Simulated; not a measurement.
Functionals compared on Cl on the 1x1 (110) surface of bcc Ta, one in a 2x2 cell, started at the site 'bridge Ta-Ta (span 3.3 Å)', in the program (plane waves, PAW). The structure was relaxed with PBE; the other rows are single points on it, each with its references at the same level. Cutoff 420 eV (500 eV for r2SCAN).

Set-up: 17 atoms, 6.8 Å thick at the start under the adsorbate (thin: gaps and levels are the slab's own); mesh 5x5x1; 0.1 eV smearing; dipole correction on; 8 atoms held, the rest relaxed; held to the start's symmetry, so lower structures may exist; no spin, no spin-orbit, no U, no dispersion correction. At the end it is bonded to 4 Ta. In PBE it is, or lies within 0.03 eV of, the lowest of the starts that converged. These notes are the PBE run's. Adsorption energies are against ½ Cl2(g). A negative adsorption energy means that the adsorbate is more stable on the surface than in its reference.

| functional | adsorption energy (eV) | work function of the top face (eV) | change of the work function (eV) | rough cost of the single point |
|---|---|---|---|---|
| PBE | -3.19 | 4.34 | -0.43 | – |
| RPBE | -2.95 | 4.22 | -0.43 | roughly 50 core-seconds |
| r2SCAN | -3.64 | 4.40 | -0.48 | roughly 100 core-seconds |

The program is an electronic-structure code.
